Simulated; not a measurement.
# BaAg2GeS4: pressure series

The reference is BaAg₂GeS₄ (space group I-42m, No. 121; a = 6.726 Å, c = 8.050 Å).

Cell and atoms are relaxed at each pressure.

Level of theory: PBEsol, PAW, 420 eV (no SOC).

| pressure (GPa) | band gap (eV) |
|---|---|
| -2 | 0.54 |
| -1 | ? |
| 0 | 0.48 |
| 0.7 | 0.47 |
| 1.5 | 0.46 |
| 3 | 0.43 |
| 5 | 0.41 |
| 7.5 | 0.40 |
| 10 | 0.38 |

Q: Fit E_g = E₀ + αP + βP² to the rows shown and predict the withheld row.

A: Least squares on the printed values gives E₀ = 0.49 eV, α = -21.2 meV/GPa, β = 1.1 meV/GPa² (largest residual 0.01 eV); this predicts 0.51 eV, and the run gives 0.51 eV, in agreement.

Load acts through the strain it causes; cell and atoms are relaxed under it. No phonon test of stability was made. No other phases were tried under pressure.
